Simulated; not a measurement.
A structure of (Ga,Y)N alloy cell Ga3YN4 (wurtzite start) off equilibrium:

```yaml
crystal:
  lattice:
    - [6.94612, 0.00000, 0.00000]
    - [0.00000, 5.78321, 0.00000]
    - [0.00000, 0.00000, 5.22630]
  atoms:
    - { symbol: Ga, position: [0.97777, 0.33587, 0.99538] }
    - { symbol: Ga, position: [0.52223, 0.33587, 0.99538] }
    - { symbol: Y, position: [0.25000, 0.81266, 0.98034] }
    - { symbol: Ga, position: [0.75000, 0.83017, 0.99485] }
    - { symbol: Y, position: [0.25000, 0.18734, 0.48034] }
    - { symbol: Ga, position: [0.75000, 0.16983, 0.49484] }
    - { symbol: Ga, position: [0.52223, 0.66413, 0.49538] }
    - { symbol: Ga, position: [0.97777, 0.66413, 0.49538] }
    - { symbol: N, position: [0.96941, 0.34599, 0.36912] }
    - { symbol: N, position: [0.53059, 0.34599, 0.36912] }
    - { symbol: N, position: [0.25000, 0.79523, 0.42741] }
    - { symbol: N, position: [0.75000, 0.84296, 0.37242] }
    - { symbol: N, position: [0.25000, 0.20477, 0.92740] }
    - { symbol: N, position: [0.75000, 0.15704, 0.87242] }
    - { symbol: N, position: [0.53059, 0.65401, 0.86912] }
    - { symbol: N, position: [0.96941, 0.65401, 0.86912] }
```

The numbers are results of PBE (plane waves to 420 eV, PAW), not measurements. Spin–orbit coupling is left out. Its k-point mesh 3×4×4, Fermi–Dirac width 0.01 eV.

Q: What forces act on the atoms (eV/Å, in the order given), and what is the pressure?

A: 
| atom | Fx | Fy | Fz |
|---|---|---|---|
| Ga1 | 0.219 | 0.181 | 0.147 |
| Ga2 | -0.219 | 0.181 | 0.147 |
| Y3 | 0.000 | -0.249 | -0.106 |
| Ga4 | 0.000 | -0.099 | -0.150 |
| Y5 | 0.000 | 0.249 | -0.106 |
| Ga6 | 0.000 | 0.099 | -0.150 |
| Ga7 | -0.219 | -0.181 | 0.147 |
| Ga8 | 0.219 | -0.181 | 0.147 |
| N9 | -0.009 | -0.010 | 0.034 |
| N10 | 0.009 | -0.010 | 0.034 |
| N11 | 0.000 | 0.281 | -0.073 |
| N12 | 0.000 | 0.186 | -0.034 |
| N13 | 0.000 | -0.281 | -0.073 |
| N14 | 0.000 | -0.186 | -0.034 |
| N15 | 0.009 | 0.010 | 0.034 |
| N16 | -0.009 | 0.010 | 0.034 |

Pressure: 0.25 GPa.
